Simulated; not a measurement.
Starting geometry of a relaxation of a model of amorphous gallium oxide (Ga36O53), as an ab initio quench left it, thermal displacements included (the thermostat lags, so the frame can be far hotter than the set 300 K). It is a model cell: composition and starting density were chosen by hand, and all elements were melted together. Formal charges leave 2 electrons over.

```
CELL_PARAMETERS angstrom
     10.45448     0.00000     0.00000
      0.00000    10.45448     0.00000
      0.00000     0.00000    10.45448
ATOMIC_POSITIONS crystal
  Ga 0.28932 0.97484 0.80117
  Ga 0.97001 0.72491 0.92093
  Ga 0.78321 0.78767 0.40297
  Ga 0.58440 0.05122 0.33687
  Ga 0.28375 0.69564 0.62420
  Ga 0.82323 0.53342 0.53364
  Ga 0.80849 0.05082 0.05406
  Ga 0.87633 0.35512 0.03595
  Ga 0.69336 0.77954 0.06192
  Ga 0.53133 0.58829 0.42744
  Ga 0.14850 0.60814 0.17897
  Ga 0.80209 0.20640 0.77604
  Ga 0.11498 0.30386 0.22555
  Ga 0.10500 0.24172 0.89060
  Ga 0.44077 0.99004 0.06111
  Ga 0.10122 0.80988 0.39783
  Ga 0.77084 0.04802 0.54988
  Ga 0.41495 0.34366 0.31521
  Ga 0.49527 0.18973 0.81812
  Ga 0.99879 0.03805 0.29327
  Ga 0.97514 0.95984 0.77213
  Ga 0.32102 0.36199 0.64349
  Ga 0.30632 0.07581 0.34247
  Ga 0.89468 0.48161 0.78356
  Ga 0.22689 0.53655 0.88089
  Ga 0.03962 0.25815 0.53380
  Ga 0.73532 0.76028 0.73859
  Ga 0.58599 0.24771 0.07984
  Ga 0.61236 0.32162 0.58357
  Ga 0.45675 0.56183 0.11283
  Ga 0.79242 0.28038 0.31804
  Ga 0.47666 0.87846 0.57312
  Ga 0.88495 0.59451 0.22497
  Ga 0.47755 0.73372 0.85921
  Ga 0.62898 0.45421 0.86904
  Ga 0.09876 0.53918 0.48844
  O  0.74943 0.73832 0.22789
  O  0.35329 0.88403 0.93381
  O  0.99462 0.23192 0.33395
  O  0.80465 0.48513 0.93326
  O  0.45691 0.15377 0.99739
  O  0.99316 0.65864 0.10236
  O  0.28476 0.23535 0.25109
  O  0.64985 0.96529 0.08347
  O  0.93983 0.62827 0.38881
  O  0.05125 0.29238 0.07161
  O  0.46961 0.41969 0.48406
  O  0.57136 0.82971 0.72545
  O  0.65223 0.15563 0.64320
  O  0.12419 0.46642 0.29222
  O  0.32961 0.63821 0.80038
  O  0.43671 0.71647 0.51861
  O  0.37247 0.11063 0.72508
  O  0.55553 0.23549 0.25270
  O  0.83599 0.43017 0.21280
  O  0.42147 0.98574 0.24111
  O  0.20260 0.72545 0.29342
  O  0.05076 0.56757 0.86314
  O  0.59709 0.60842 0.80681
  O  0.65059 0.92120 0.46962
  O  0.51009 0.71970 0.06453
  O  0.73525 0.37669 0.46125
  O  0.94214 0.89862 0.40091
  O  0.30514 0.87837 0.64286
  O  0.69575 0.64916 0.48773
  O  0.21074 0.27527 0.52443
  O  0.22300 0.37266 0.81677
  O  0.86255 0.07191 0.87866
  O  0.24622 0.51903 0.58897
  O  0.97284 0.43679 0.56971
  O  0.47209 0.35696 0.72157
  O  0.12291 0.72884 0.54813
  O  0.12462 0.07554 0.83386
  O  0.83921 0.90558 0.66043
  O  0.43720 0.52196 0.28206
  O  0.44805 0.08360 0.46142
  O  0.55461 0.42056 0.02999
  O  0.95462 0.99552 0.13410
  O  0.79797 0.78786 0.91326
  O  0.74543 0.38684 0.69505
  O  0.64817 0.26855 0.88641
  O  0.93624 0.28672 0.84290
  O  0.85406 0.64351 0.68548
  O  0.06796 0.84168 0.84424
  O  0.91077 0.14574 0.61050
  O  0.75874 0.09262 0.36413
  O  0.28285 0.55413 0.06056
  O  0.77556 0.21963 0.10532
  O  0.15005 0.00464 0.37577
```

Level of theory: PBE, scalar-relativistic without spin-orbit coupling (plane waves to 420 eV, PAW). Sampling: the zone centre alone; Fermi-Dirac width 0.02 eV; no spin polarisation. The cell may change its volume and shape.

Cut-offs for bonds: Ga-Ga 2.68 Å, Ga-O 2.40 Å, O-O 1.58 Å. Two cations that share two anions don't count as bonded, nor two that share one unless they lie closer than Ga-Ga 2.61 Å.

### Question
What does the relaxation do?

### Answer
The energy falls by 99 meV/atom in 14 steps, and the largest force component goes from 3.63 to 0.009 eV/Å. Self-consistency was reached. The volume changes by -1.4 %, to 1126.9 Å³ (the energy change holds a step of up to some meV/atom where a fresh plane-wave basis is taken at the new cell). Stress components of up to 0.0 GPa stay. Mean coordination at one set of cut-offs (metal atoms count anions alone where O, N, F or Cl are present): Ga 4.47 to 4.56, O 3.04 to 3.09.

### Question
How do the atoms move (Å, apart from the cell's own change and a common shift)?

### Answer

| atom | dx | dy | dz |
|---|---|---|---|
| Ga32 | -0.30 | 0.69 | 0.55 |
| O53 | 0.19 | -0.47 | 0.24 |
| Ga1 | -0.42 | -0.20 | 0.22 |
| O57 | 0.12 | 0.41 | -0.29 |
| O66 | -0.08 | -0.38 | 0.31 |
| O54 | 0.17 | 0.41 | -0.09 |
| Ga20 | -0.38 | 0.04 | 0.13 |
| O61 | 0.23 | -0.03 | -0.32 |
| Ga31 | -0.33 | 0.01 | -0.21 |
| Ga4 | 0.01 | -0.35 | 0.14 |
| Ga10 | -0.32 | 0.08 | 0.17 |
| O65 | -0.19 | -0.19 | -0.21 |
| O64 | -0.26 | -0.05 | 0.22 |
| O76 | 0.02 | -0.31 | 0.13 |
| O60 | 0.20 | -0.23 | -0.11 |
| O71 | -0.07 | -0.29 | -0.12 |
| O77 | -0.16 | 0.17 | -0.22 |
| O43 | 0.05 | 0.13 | 0.29 |
| Ga11 | 0.28 | 0.12 | 0.09 |
| O45 | -0.24 | -0.18 | 0.10 |
| O48 | -0.02 | 0.28 | 0.13 |
| Ga2 | 0.21 | -0.03 | 0.21 |
| Ga28 | -0.02 | 0.23 | -0.18 |
| O82 | 0.09 | 0.26 | -0.06 |
| Ga6 | -0.17 | -0.21 | -0.05 |
| Ga21 | -0.11 | 0.21 | 0.13 |
| O56 | 0.21 | 0.15 | -0.06 |
| Ga24 | 0.25 | 0.07 | -0.08 |
| Ga17 | 0.04 | -0.25 | 0.07 |
| Ga22 | -0.26 | -0.06 | 0.02 |
| O37 | 0.06 | -0.23 | -0.11 |
| O72 | -0.04 | -0.15 | -0.21 |
| O68 | -0.25 | 0.00 | -0.07 |
| O83 | -0.03 | -0.22 | -0.12 |
| Ga15 | 0.24 | -0.05 | -0.03 |
| Ga16 | 0.12 | 0.21 | -0.07 |
| O79 | 0.17 | -0.17 | 0.08 |
| Ga35 | 0.17 | 0.08 | -0.16 |
| O50 | 0.11 | 0.16 | 0.14 |
| O84 | 0.07 | 0.16 | 0.16 |
| Ga18 | 0.17 | 0.16 | 0.01 |
| O63 | -0.10 | -0.18 | -0.11 |
| Ga13 | 0.03 | 0.09 | 0.20 |
| O52 | -0.18 | 0.12 | -0.05 |
| O59 | 0.08 | 0.18 | -0.10 |
| O42 | 0.17 | -0.12 | 0.05 |
| Ga3 | 0.00 | -0.20 | -0.07 |
| O55 | 0.14 | -0.12 | -0.10 |
| O75 | 0.10 | 0.14 | -0.11 |
| O67 | 0.12 | -0.10 | 0.13 |
| O85 | 0.07 | -0.12 | 0.14 |
| O38 | 0.13 | 0.02 | 0.14 |
| O46 | 0.13 | 0.12 | -0.04 |
| Ga12 | -0.08 | 0.09 | -0.14 |
| O62 | 0.00 | -0.16 | -0.08 |
| O39 | -0.03 | -0.08 | 0.16 |
| Ga30 | 0.06 | 0.06 | -0.16 |
| O80 | -0.13 | 0.11 | 0.00 |
| O58 | 0.07 | 0.12 | -0.09 |
| Ga34 | -0.04 | 0.15 | -0.05 |
| O44 | 0.03 | -0.11 | -0.11 |
| O74 | 0.01 | -0.10 | 0.12 |
| O86 | -0.03 | 0.13 | -0.08 |
| Ga26 | -0.13 | -0.08 | 0.01 |
| O73 | -0.03 | 0.14 | -0.05 |
| O70 | 0.07 | -0.13 | 0.04 |
| Ga36 | -0.08 | 0.05 | -0.09 |
| O78 | -0.06 | 0.12 | 0.02 |
| O51 | 0.01 | 0.13 | -0.04 |
| O49 | 0.08 | -0.09 | -0.04 |
| Ga23 | 0.05 | 0.01 | 0.10 |
| O81 | 0.01 | -0.08 | -0.07 |
| Ga29 | -0.08 | -0.06 | -0.04 |
| Ga14 | 0.06 | 0.07 | 0.04 |
| O88 | -0.07 | 0.04 | -0.06 |
| O47 | 0.03 | -0.09 | -0.02 |
| O40 | 0.07 | 0.06 | 0.04 |
| Ga8 | 0.09 | 0.02 | -0.01 |
| Ga7 | -0.01 | 0.04 | -0.09 |
| Ga27 | 0.00 | -0.08 | 0.02 |
| Ga9 | 0.08 | 0.02 | -0.02 |
| O89 | -0.02 | 0.02 | -0.08 |
| O69 | -0.04 | -0.04 | -0.03 |
| Ga19 | -0.06 | -0.03 | 0.01 |
| Ga33 | -0.02 | -0.06 | -0.02 |
| Ga25 | 0.03 | -0.05 | 0.03 |
| Ga5 | -0.04 | 0.00 | -0.03 |
| O41 | -0.03 | 0.03 | 0.03 |
| O87 | -0.02 | 0.02 | -0.04 |
